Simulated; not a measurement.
Start of a relaxation of Ru 8H (hccchccc) (a stacking that need not occur in nature):

```
CELL_PARAMETERS angstrom
      2.69534     0.00000     0.00000
     -1.34767     2.33423     0.00000
      0.00000     0.00000    17.60590
ATOMIC_POSITIONS crystal
  Ru 0.00000 0.00000 0.00000
  Ru 0.66667 0.33333 0.12500
  Ru 0.33333 0.66667 0.25000
  Ru 0.00000 0.00000 0.37500
  Ru 0.66667 0.33333 0.50000
  Ru 0.00000 0.00000 0.62500
  Ru 0.33333 0.66667 0.75000
  Ru 0.66667 0.33333 0.87500
```

Computed with PBE (plane waves to 420 eV, PAW). Spin–orbit coupling is left out; the runs are not spin-polarised. Its k-point mesh 27×27×6, Fermi–Dirac width 0.1 eV.

Held fixed: nothing of the cell; free forces relaxed under 0.01 eV/Å.

**Question.** What does it relax into, and how much energy is released?

**Answer.** The energy falls by 0.035 eV, and the end has space group P6_3/mmc, which the start had and the run cannot lower.

```
CELL_PARAMETERS angstrom
      2.70360     0.00000     0.00000
     -1.35180     2.34138     0.00000
      0.00000     0.00000    17.49047
ATOMIC_POSITIONS crystal
  Ru 0.00000 0.00000 0.00000
  Ru 0.66667 0.33333 0.12331
  Ru 0.33333 0.66667 0.25000
  Ru 0.00000 0.00000 0.37669
  Ru 0.66667 0.33333 0.50000
  Ru 0.00000 0.00000 0.62331
  Ru 0.33333 0.66667 0.75000
  Ru 0.66667 0.33333 0.87669
```
